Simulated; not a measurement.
# Generalised stacking-fault line: BN (wurtzite, the less common polytype), pyramidal II {11-22} plane, cut in the gap of 0.82 Å between BB and NN layers, slip along 1/3<11-23>

Computed with PBE (plane waves to 420 eV, PAW).

One fault in a tilted periodic cell of 28 layers (15.302 Å high, held); atoms relax along the normal alone, which with the held height raises the peaks somewhat. Slip vector 4.937 Å long. k-points: Γ-centred 6×5×2 mesh; occupations: Fermi-Dirac, 0.050 eV; spin polarisation not allowed. No spin-orbit coupling.

```json
[
 {"fraction of slip": "0.000", "γ (mJ/m²)": "0"},
 {"fraction of slip": "0.056", "γ (mJ/m²)": "1308"},
 {"fraction of slip": "0.111", "γ (mJ/m²)": "4046"},
 {"fraction of slip": "0.167", "γ (mJ/m²)": "6141"},
 {"fraction of slip": "0.222", "γ (mJ/m²)": "7147"},
 {"fraction of slip": "0.278", "γ (mJ/m²)": "7221"},
 {"fraction of slip": "0.333", "γ (mJ/m²)": "6620"},
 {"fraction of slip": "0.389", "γ (mJ/m²)": "5780"},
 {"fraction of slip": "0.444", "γ (mJ/m²)": "4913"},
 {"fraction of slip": "0.500", "γ (mJ/m²)": "3984"},
 {"fraction of slip": "0.556", "γ (mJ/m²)": "3779"},
 {"fraction of slip": "0.611", "γ (mJ/m²)": "4695"},
 {"fraction of slip": "0.667", "γ (mJ/m²)": "5662"},
 {"fraction of slip": "0.722", "γ (mJ/m²)": "6025"},
 {"fraction of slip": "0.778", "γ (mJ/m²)": "5610"},
 {"fraction of slip": "0.833", "γ (mJ/m²)": "4505"},
 {"fraction of slip": "0.889", "γ (mJ/m²)": "2902"},
 {"fraction of slip": "0.944", "γ (mJ/m²)": "1037"}
]
```

* **highest fault energy on the line**: 7220 mJ/m² at 0.28 of the slip
* **first maximum (unstable fault energy)**: 7220 mJ/m² at 0.28
* **inner minima (faults that can rest on this line)**: 3780 mJ/m² at 0.56
* **steepest rise (ideal shear stress of rigid slip, from neighbouring points)**: 100 GPa
* **pressure of the held cell at the peak**: 12.59 GPa
